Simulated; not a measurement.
A calculation on L1₀ (CuAu-type) TiAl returned lattice constant a 2.782 Å, lattice parameter c 4.014 Å, equilibrium volume per atom 15.54 Å³/atom, bulk modulus 123 GPa, cohesive energy 5.26 eV/atom, formation enthalpy -0.418 eV/atom.

For reference: lattice constant a 2.826 Å (measured, temperature not stated, not corrected to a static lattice, P4/mmm two-atom cell, a_fct/√2; as tabulated in Zope and Mishin (2003), arXiv:cond-mat/0306298); lattice parameter c 4.077 Å (measured, temperature not stated, not corrected to a static lattice; as tabulated in Zope and Mishin (2003), arXiv:cond-mat/0306298); cohesive energy 4.51 eV/atom (measured, temperature not stated, no zero-point or thermal correction; as tabulated in Zope and Mishin (2003), arXiv:cond-mat/0306298); formation enthalpy -0.38 eV/atom (measured, temperature not stated, not corrected to a static lattice; as tabulated in Zope and Mishin (2003), arXiv:cond-mat/0306298).

Q: Which level of theory produced these numbers?
A. RPBE
B. PBE-D3(BJ)
C. PBE-D4
D. r²SCAN

A: B, PBE-D3(BJ)

The others give: PBE-D4 2.802 Å, 4.035 Å, 15.84 Å³/atom, 119 GPa, 5.05 eV/atom, -0.415 eV/atom; RPBE 2.846 Å, 4.106 Å, 16.63 Å³/atom, 108 GPa, 4.39 eV/atom, -0.399 eV/atom; r²SCAN 2.812 Å, 4.062 Å, 16.06 Å³/atom, 121 GPa, 4.58 eV/atom, -0.453 eV/atom.

Unless a cell is named, each level is at its own relaxed cell (PBE-D3(BJ) 15.54, PBE-D4 15.84, r²SCAN 16.06, RPBE 16.63 Å³/atom).

The crystal itself was run without spin with PBE-D4, RPBE, r²SCAN, PBE-D3(BJ); a magnetic state was not tried in these runs.

The program's density-functional and Hartree–Fock values are scalar-relativistic unless marked +SOC, with PAW data made under PBE.
